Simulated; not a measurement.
## A computed series for InAgTe2: response to strain

The parent structure is InAgTe2 in the chalcopyrite structure (space group I-42d, No. 122), with cell and positions relaxed at the LDA level used below.

```yaml
crystal:
  lattice:
    - [-3.17677, 3.17677, 6.31871]
    - [3.17677, -3.17677, 6.31871]
    - [3.17677, 3.17677, -6.31871]
  atoms:
    - { symbol: In, position: [0.50000, 0.50000, 0.00000] }
    - { symbol: In, position: [0.25000, 0.75000, 0.50000] }
    - { symbol: Te, position: [0.37500, 0.36482, 0.48982] }
    - { symbol: Te, position: [0.63518, 0.12500, 0.01018] }
    - { symbol: Te, position: [0.87500, 0.88518, 0.51018] }
    - { symbol: Te, position: [0.11482, 0.62500, 0.98982] }
    - { symbol: Ag, position: [0.00000, 0.00000, 0.00000] }
    - { symbol: Ag, position: [0.75000, 0.25000, 0.50000] }
```

Strains are applied to the cell and any free atomic positions relax.

Calculations: plane-wave PAW DFT at the LDA level (unnamed code 420 eV), without spin-orbit coupling.

Candidates:
(a) isotropic strain −1.50 %
(b) isotropic strain −0.75 %
(c) isotropic strain −3.00 %
(d) isotropic strain −2.25 %

Notes on the quantities. energy relative to the base: free energy F.

**Question.** Order them by energy relative to the base, lowest first, and estimate each energy in meV/atom.

**Answer.** (b) isotropic strain −0.75 % (+2.6 meV/atom), (a) isotropic strain −1.50 % (+11 meV/atom), (d) isotropic strain −2.25 % (+25 meV/atom), (c) isotropic strain −3.00 % (+45 meV/atom)

Stability against distortions was not tested. All final runs are without spin polarisation.
